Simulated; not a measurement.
# AuAl2: stress against strain

AuAl2 (fluorite, Fm-3m, 18.029 Å³/atom and stress up to 0.01 GPa in the relaxed cell) under an equal strain ε in the (111) plane with the normal axis free, as in a coherent film. PBEsol in a plane-wave DFT program (PAW, default set), 420 eV, 17×17×17 Γ-centred mesh, Fermi-Dirac smearing 0.10 eV; ions are relaxed, or left where forces stay under 0.02 eV/Å, within the symmetry of each cell. Stress is positive for a compressed cell.

Here s stands for strain and y for stress xx.

```
strain (%)  stress xx (GPa)
----------  ---------------
-2.50                     ?
-1.25                  2.49
-0.83                  1.65
-0.42                  0.84
0.00                   0.00
0.42                  -0.83
0.83                  -1.62
1.25                  -2.43
```

### Question
Using a straight line, estimate the missing y at s = -2.50 from the other rows, showing the fit.

### Answer
Means: s 0, y 0.014. About the means, the sum of products is -9.5655 and the sum of squares of s is 4.8556; the slope is their ratio. Least squares gives y = 0.014 - 1.9700·s. Residuals (row less fit): 0.014, 0.001, -0.001, -0.014, -0.017, 0.001, 0.018; standard error 0.014 (degrees of freedom: 5). The slope gives the biaxial elastic modulus of this plane = about 200 GPa. At the withheld row, y = 0.014 - 1.9700 × (-2.50) = 4.939 GPa. The calculation gives 5.01 GPa, 0.071 GPa above the prediction (1.0 % of the range of y in the table). The row lies outside the fitted rows, so this is an extrapolation. From the scatter of the fitted rows alone, a prediction at this place has a standard error of 0.022 GPa, so the miss is 3.2 times that.

A polynomial of degree 2 through the 12 other runs of the series gives 5.03 there, much closer to the calculated 5.01 GPa than the straight line, so most of the miss comes from the curvature that a line leaves out. In a metal these values are sensitive to mesh and smearing; energies are taken to zero smearing, stresses follow the free energy. Spin-orbit coupling is left out, which can shift these values for the heavy elements here. Rows are the converged runs of the series near zero and its far end; series whose fitted rows scatter by over a few per cent of the range, as at a crossing or softening among them, aren't shown in this form, nor equations of state whose B0' disagrees with the runs' pressures. Most that stay on the fit to the last digits aren't either.
